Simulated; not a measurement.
## Response to strain in WC

Base system: WC (space group P-6m2, No. 187; relaxed with 0.1 eV smearing).

```
WC
1.0
    2.88431     0.00000     0.00000
   -1.44215     2.49788     0.00000
    0.00000     0.00000     2.81153
W C
1 1
Cartesian
  0.00000   0.00000   0.00000
  0.00000   1.66525   1.40577
```

Cartesian axes are those of the cell as printed.

Strains are applied to the cell and any free atomic positions relax.

Calculations: DFT with LDA, PAW potentials and a 420 eV plane-wave cutoff, without spin-orbit coupling.

Candidates:
(a) tensor shear ε_xz = +0.57 %
(b) tensor shear ε_xz = +0.29 %
(c) tensor shear ε_xz = +1.71 %

Notes on the quantities. energy relative to the base: free energy F.

### Question
Order them by energy relative to the base, highest first.

### Answer
(c) tensor shear ε_xz = +1.71 % (+12 meV/atom), (a) tensor shear ε_xz = +0.57 % (+1.4 meV/atom), (b) tensor shear ε_xz = +0.29 % (+0.4 meV/atom)

No phonon test of stability was made. The final runs are not spin-polarised.
